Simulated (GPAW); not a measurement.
GPAW run on SrAl2B2O7 (R32, 12 atoms in the cell): self-consistent single point.

Method of the run: LDA (Perdew-Wang 92), GPAW PAW datasets LDA (gpaw-data 1.0.1) (plane waves; GPAW).

```
CELL_PARAMETERS angstrom
      2.47148     1.42691     8.12569
     -2.47148     1.42691     8.12569
      0.00000    -2.85382     8.12569
ATOMIC_POSITIONS crystal
  Sr 0.00000 0.00000 0.00000
  Al 0.43065 0.43065 0.43065
  Al 0.56935 0.56935 0.56935
  B  0.26468 0.26468 0.26468
  B  0.73532 0.73532 0.73532
  O  0.03639 0.48683 0.67526
  O  0.67526 0.03639 0.48683
  O  0.48683 0.67526 0.03639
  O  0.32474 0.51317 0.96361
  O  0.51317 0.96361 0.32474
  O  0.96361 0.32474 0.51317
  O  0.50000 0.50000 0.50000
```

Reference input (self-consistent single point, DFT LDA (Perdew-Wang 92), plane waves, GPAW PAW datasets LDA (gpaw-data 1.0.1)): mode = pw; ecut = 950 eV; xc = LDA; kpts = 3 3 3; mesh shift (steps) = 0 0 0; occupations.name = fermi-dirac; occupations.width = 0.01 eV; nbands = -8; convergence.bands = -6; symmetry.symmorphic = false; symmetry.tolerance = 0.0005; maxiter = 120. This run's input differs from it in these lines:

```diff
@@ -22,3 +22,3 @@
 
-calc = GPAW(mode={'name': 'pw', 'ecut': 950},
+calc = GPAW(mode={'name': 'pw', 'ecut': 570},
             xc='LDA',
```

Log, with long lists cut:

```
     iter     time        total  log10-change:
                         energy   eigst   dens
iter:   1 --:--:--  -110.616245   +0.18
iter:   2 --:--:--  -108.125592   -0.86  -0.79
iter:   3 --:--:--  -100.985807   -0.53  -0.84
iter:   4 --:--:--  -100.664259   -1.08  -1.15
iter:   5 --:--:--  -100.711947   -1.23  -1.26
iter:   6 --:--:--  -100.475417   -1.50  -1.64
iter:   7 --:--:--  -100.574181   -1.83  -2.07
iter:   8 --:--:--  -100.441618   -2.04  -1.81
iter:   9 --:--:--  -100.446112   -2.98  -2.55
iter:  10 --:--:--  -100.439408c  -3.50  -2.48
iter:  11 --:--:--  -100.439177c  -3.87  -2.80
iter:  12 --:--:--  -100.439259c  -4.10  -3.04
iter:  13 --:--:--  -100.438879c  -4.54  -2.98
iter:  14 --:--:--  -100.438851c  -4.95  -3.23
iter:  15 --:--:--  -100.438803c  -5.15  -3.25
iter:  16 --:--:--  -100.438836c  -5.53  -3.28
iter:  17 --:--:--  -100.438831c  -5.89  -3.35
iter:  18 --:--:--  -100.438834c  -6.14  -3.42
iter:  19 --:--:--  -100.438833c  -5.79  -3.47
iter:  20 --:--:--  -100.438830c  -6.15  -3.79
iter:  21 --:--:--  -100.438828c  -6.97  -3.84
iter:  22 --:--:--  -100.438821c  -6.23  -3.88
iter:  23 --:--:--  -100.438822c  -6.47  -4.23c
iter:  24 --:--:--  -100.438820c  -7.48c -4.15c
Converged after 24 iterations.

Dipole moment: (-0.000000, -0.000000, -0.000000) |e|*Ang

Energy contributions relative to reference atoms: (reference = -115074.162725)

Kinetic:        +87.829368
Potential:      -86.634515
External:        +0.000000
XC:            -102.172150
Entropy (-ST):   -0.000000
Local:           +0.538477
SIC:             +0.000000
--------------------------
Free energy:   -100.438820
Extrapolated:  -100.438820

Showing only first 2 kpts
 Kpt  Band  Eigenvalues  Occupancy
  0    30      0.90104    2.00000
  0    31      0.90104    2.00000
  0    32      5.36475    0.00000
  0    33      7.18480    0.00000

  1    30      0.72984    2.00000
  1    31      0.80692    2.00000
  1    32      7.42922    0.00000
  1    33      7.44355    0.00000

Fermi level: 1.57359

Gap: 4.438 eV
Transition (v -> c):
   [... lines left out ...]
Direct gap: 4.464 eV
   [... lines left out ...]
  6 O     0.17509   -0.22861   -0.03017
  7 O     0.11044    0.26594   -0.03017
  8 O     0.11044   -0.26594    0.03017
  9 O    -0.28553    0.03732    0.03017
 10 O     0.17509    0.22861    0.03017
 11 O    -0.00000    0.00000   -0.00000

Stress tensor:
     0.073686    -0.000000    -0.000000
    -0.000000     0.073686    -0.000000
    -0.000000    -0.000000     0.062694
Stress (GPa, Voigt): [11.8059 11.8059 10.0447 -0.     -0.     -0.    ]
```

The run converged in 24 iterations. GPAW prints stress with tension positive. The stress isn't converged at 570 eV: its diagonal reads 11.8, 11.8 and 10.0 GPa here, against 5.8, 5.8 and 4.0 GPa at 950 eV, since a plane-wave basis that is too small adds a false (Pulay) stress. Against the reference run the free energy goes up by 87.2 meV/atom, the largest force moves little (0.294 to 0.290 eV/Å) and the gap on the mesh hardly changes (4.442 to 4.438 eV).

The starting cell comes from a database of computed structures (which also holds hypothetical and non-ambient phases and stackings), without a prior relaxation at this level.

Cost on one core of a shared machine: roughly 2 min.
